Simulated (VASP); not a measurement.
# SrTiO3: energy against volume

SrTiO3 (cubic perovskite, Pm-3m, 11.514 Å³/atom and stress up to 0.23 GPa in the relaxed cell, cube axes along x, y and z) under an equal strain ε along all three axes. LDA in VASP (plane waves, PAW), 600 eV, 8×8×8 Γ-centred mesh, Gaussian smearing 0.05 eV; ions are relaxed, or left where forces stay under 0.02 eV/Å, within the symmetry of each cell.

Here V stands for volume and E for E less E0.

| volume (Å³/atom) | E less E0 (meV/atom) | pressure (GPa) |
|---|---|---|
| 10.8369 | 28.51 | 13.64 |
| 11.0037 | 15.90 | 9.79 |
| 11.1721 | 7.08 | 6.21 |
| 11.3422 | 1.84 | 2.88 |
| 11.5141 | 0.00 | -0.23 |
| 11.6876 | 1.45 | -3.13 |
| 11.8629 | 5.94 | -5.83 |
| 12.0400 | 13.39 | -8.34 |
| 12.2188 | 23.62 | -10.67 |
| 12.5817 | ? | ? |

Fit E against V with the third-order Birch-Murnaghan form, a cubic in V^(-2/3), and predict the withheld value at V = 12.5817.

With u = V^(-2/3) - 0.196, the rows have u = 0.008204, 0.006135, 0.004098, 0.002093, 0.000116, -0.001830, -0.003747, -0.005637, -0.007499. Least squares gives E = 0.010 - 9.96·u + 421460·u² + 390195·u³. Residuals (row less fit): 0.000, -0.002, 0.006, 0.001, -0.015, 0.013, -0.004, 0.002, -0.001; standard error 0.009 (degrees of freedom: 5). Its minimum lies at u = 0.000012, so V0 = (0.196012)^(-3/2) = 11.52. There d²E/du² = 842900 and d³E/du³ = 2341000, so B0 = (4/9) × 11.52^(-7/3) × 842900 × 0.160218 = 200 GPa (the last factor turns the table's units into GPa), and B0' = 4 + (2/3) × 0.196012 × (2341000)/842900 = 4.4. B0' rests on the cubic coefficient alone and has a standard error of 0.1 from these residuals. At the withheld row, u = -0.011141, so E = 0.010 - 9.96 × (-0.011141) + 421460 × (-0.011141)² + 390195 × (-0.011141)³ = 51.894 meV/atom. The calculation gives 51.85 meV/atom, 0.044 meV/atom below the prediction (0.1 % of the range of E in the table). The row lies outside the fitted rows, so this is an extrapolation. From the scatter of the fitted rows alone, a prediction at this place has a standard error of 0.038 meV/atom, so the miss is 1.2 times that.

The primitive cell can neither tilt nor turn polar against its symmetry, as such crystals can under strain. Other structures, which can take over under pressure, weren't tried. The same form fitted to the pressure column gives B0' = 4.4; series where the two differ by over 0.4 aren't shown. SrTiO3 is here the ideal cubic form; the compound is cubic at room temperature too, and its octahedra tilt at low temperature. Rows are the converged runs of the series near zero and its far end, less any whose ions stayed unrelaxed beside relaxed ones; series whose fitted rows scatter by over a few per cent of the range, as at a crossing or softening among them, aren't shown in this form.
